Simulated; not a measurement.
Start from Ta in the bcc (W type) structure (space group Im-3m, No. 229; a = 3.3205 Å; relaxed with 0.1 eV smearing). Axes: x, y, z lie along the cube axes.

The values are results of PBE (PAW; 420 eV plane waves; without spin-orbit coupling), not measurements.

Strains are applied to the cell and any free atomic positions relax.

One change was made to it. Results:

```tsv
quantity	base	after
energy relative to the base (free energy F)	0 meV/atom	+8.9 meV/atom
shortest interatomic distance	2.876 Å	2.900 Å
pressure (mean of the normal stresses, compression positive)	0.0 GPa	-4.5 GPa
```

### Question
Which of these changes matches the shifts?
A. uniaxial strain ε_zz = +2.50 %
B. uniaxial strain ε_zz = +1.00 %
C. uniaxial strain ε_zz = +2.00 %

### Answer
A, uniaxial strain ε_zz = +2.50 %. For comparison, the energy relative to the base in the other runs: uniaxial strain ε_zz = +1.00 % gives +1.5 meV/atom; uniaxial strain ε_zz = +2.00 % gives +5.8 meV/atom.

Whether these cells are dynamically stable was not tested. The final runs are not spin-polarised.
